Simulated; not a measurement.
Consider this model of amorphous Ga24O39La2.

```
Ga24La2O39
1.0
    9.79188     0.14739    -0.00576
    0.14739     9.65154     0.05979
   -0.00576     0.05979     8.76938
Ga O La
24 39 2
Direct
  0.88814   0.49516   0.19100
  0.19087   0.75346   0.01541
  0.62307   0.71878   0.68199
  0.96931   0.24800   0.02153
  0.94779   0.79534   0.78743
  0.68833   0.76028   0.99434
  0.53173   0.48552   0.48985
  0.43523   0.51538   0.85446
  0.42636   0.89231   0.85983
  0.92353   0.10453   0.66527
  0.44824   0.22339   0.95556
  0.93784   0.93561   0.13444
  0.95713   0.50997   0.57096
  0.72008   0.32035   0.79468
  0.16022   0.24992   0.49075
  0.21453   0.60731   0.64833
  0.20236   0.09461   0.83294
  0.58629   0.34818   0.22541
  0.59191   0.99318   0.18165
  0.23882   0.07929   0.21628
  0.08743   0.88632   0.45304
  0.78235   0.29002   0.47556
  0.23582   0.43083   0.16062
  0.77850   0.73665   0.34704
  0.50987   0.84039   0.04808
  0.48307   0.84853   0.66053
  0.26957   0.16172   0.01606
  0.21629   0.74864   0.49950
  0.21673   0.88316   0.17685
  0.01821   0.10410   0.15028
  0.80994   0.34062   0.97021
  0.40458   0.53922   0.62924
  0.57770   0.18878   0.11495
  0.53406   0.34058   0.79838
  0.04371   0.41241   0.10151
  0.74014   0.15789   0.65888
  0.27132   0.63200   0.85637
  0.01826   0.63649   0.70864
  0.23700   0.90355   0.85369
  0.76930   0.64817   0.14668
  0.99118   0.92821   0.64152
  0.38788   0.40386   0.02702
  0.58199   0.29578   0.45110
  0.23416   0.62030   0.17316
  0.65473   0.63575   0.49971
  0.01946   0.16016   0.83508
  0.13460   0.43855   0.56313
  0.59109   0.62261   0.86697
  0.17831   0.04914   0.42320
  0.42542   0.02323   0.29638
  0.75553   0.94101   0.06903
  0.79684   0.42595   0.63194
  0.00186   0.80058   0.98916
  0.48317   0.07116   0.83221
  0.63930   0.87480   0.35216
  0.93287   0.86089   0.33193
  0.25050   0.28421   0.30277
  0.77808   0.35359   0.27147
  0.96414   0.21853   0.49784
  0.76032   0.80488   0.79388
  0.49483   0.51107   0.28271
  0.27036   0.18456   0.66030
  0.91566   0.58485   0.38049
  0.47830   0.08612   0.56037
  0.39172   0.75816   0.31203
```

Methods: PBE, scalar-relativistic without spin-orbit coupling; r2SCAN, scalar-relativistic without spin-orbit coupling; HSE06, scalar-relativistic without spin-orbit coupling. Neutral PBE cell, which sets geometry, pressure and energy: sampling: a 2×2×2 Γ-centred mesh; Fermi-Dirac width 0.02 eV; no spin polarisation. Exact exchange is cut at the faces of this 9 Å cell, which leaves hybrid gaps a finite-size error.

The cell was made by melting and quenching with the CHGNet potential and then relaxed with DFT. O atoms were pushed apart during the dynamics, to hinder bonds among them. The hot cell started wider than the set density and was brought back towards it in steps. It is the lowest in DFT energy of 2 quenches. It is a model cell: composition and starting density were chosen by hand, and all elements were melted together. No dispersion term was used. Cooling ran many orders faster than in experiment, which tends to leave more defects and strain. Values belong to this one cell and scatter from quench to quench. The volume was held where the preparation left it and the shape relaxed.

### Question
Give the pressure, the energy against reference phases and the spacing of the highest filled and lowest empty levels.

### Answer

Pressure on a 2×2×2 Γ-centred mesh: 2.63 GPa
Largest force and stress component on that mesh (the relaxation ran on the zone centre alone): 0.09 eV/Å and 2.8 GPa
Energy relative to beta Ga2O3 + hexagonal La2O3 (lowest mix at this level among the phases computed, not always the ambient ones): 0.112 eV/atom
Level gap on a 2×2×2 Γ-centred mesh (PBE): 1.96 eV
Level gap at the zone centre (PBE): 1.98 eV
Level gap at the zone centre (r2SCAN): 2.46 eV
Level gap at the zone centre (HSE06): 3.54 eV
Distance between the nearest levels spread over more than a fifth of the atoms or a third of the atoms of their main element (six at least) (PBE, zone centre): 2.17 eV

### Question
At PBE and the zone centre, how localised are the states just below and above the Fermi level (participation number: the atoms over which a state spreads)?

### Answer
The highest filled state is spread over 8.3 atoms' worth, largest on O29, with weights by element (charge in smoothed Voronoi cells) O 0.94, Ga 0.06, La 0.01. The lowest empty state is spread over 60.6 atoms' worth, largest on Ga1, with weights by element (charge in smoothed Voronoi cells) O 0.56, Ga 0.43, La 0.02.

At PBE the levels at the filled edge of the gap are localised (band-tail or defect states).

Cut-offs for bonds: Ga-Ga 2.68 Å, Ga-O 2.34 Å, Ga-La 3.32 Å, O-O 1.58 Å, O-La 3.00 Å, La-La 3.96 Å. Two cations that share two anions don't count as bonded, nor two that share one unless they lie closer than Ga-Ga 2.61 Å, Ga-La 3.23 Å, La-La 3.85 Å.

Added carriers, by PBE, scalar-relativistic without spin-orbit coupling run with an electronic-structure code on the zone centre alone. Charged cells keep the cell fixed and stand in a uniform background, with no image correction, at a width of 0.01 eV; where the count is odd the moment is locked at 1 μB, unless the neutral cell bore moments. Each starts from the undistorted neutral geometry alone. PBE's self-interaction favours spread-out carriers, so it can miss traps that a hybrid finds.

### Question
What happens at PBE when the cell takes an extra electron and the atoms relax?

### Answer
Relaxation lowers the charged cell by 0.02 eV. The largest moves are O55 0.05 Å, Ga18 0.04 Å, Ga22 0.04 Å, O43 0.03 Å. The level that holds the added charge spreads over 60.3 atoms' worth, most on Ga1 (weight 0.03): a carrier spread over the cell. No bond crosses its cut-off with a change of over 0.15 Å (metal-metal contacts aside). Made neutral again at that geometry, the cell lies +0.02 eV from the neutral start.

### Question
What happens at PBE when the cell takes a hole and the atoms relax?

### Answer
Relaxation lowers the charged cell by 0.18 eV. The largest moves are La64 0.16 Å, O49 0.14 Å, Ga20 0.13 Å, O50 0.12 Å. The level that was emptied spreads over 6.8 atoms' worth, most on O49 (weight 0.28): a partly localised carrier. Bonds formed: O55-La64. Made neutral again at that geometry, the cell lies +0.34 eV from the neutral start.
